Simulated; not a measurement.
**What isotropic strain −1.50 % does to SnTe**

The reference is SnTe in the rock salt structure (space group Fm-3m, No. 225; a = 6.370 Å).

Modification: the cell is scaled by 0.9850 in all directions; the atoms relax in the strained cell.

Method: r2SCAN/PAW, scalar-relativistic without spin-orbit coupling. Γ-centred 13×13×13 mesh, Fermi–Dirac width 0.05 eV.

The volume per atom falls by 1.43 Å³, from 32.30 Å³ to 30.87 Å³ and the space group remains Fm-3m (No. 225). The shortest interatomic distance drops by 4.8 pm, from 318.5 pm to 313.7 pm and the energy goes up by 9.4 meV/atom. The pressure goes from zero to 2.2 GPa and the band gap shrinks from 0.13 eV to about 0.01 eV.

Final structure:

```
CELL_PARAMETERS angstrom
      0.00000     3.13706     3.13706
      3.13706     0.00000     3.13706
      3.13706     3.13706     0.00000
ATOMIC_POSITIONS crystal
  Sn 0.00000 0.00000 0.00000
  Te 0.50000 0.50000 0.50000
```

The gap's trend holds only for these runs without spin-orbit coupling. Real SnTe has an inverted gap at L, which compression tends to widen rather than close. Stability against distortions was not tested. All final runs are without spin polarisation. The zero or small gap of SnTe can change with the level of theory.
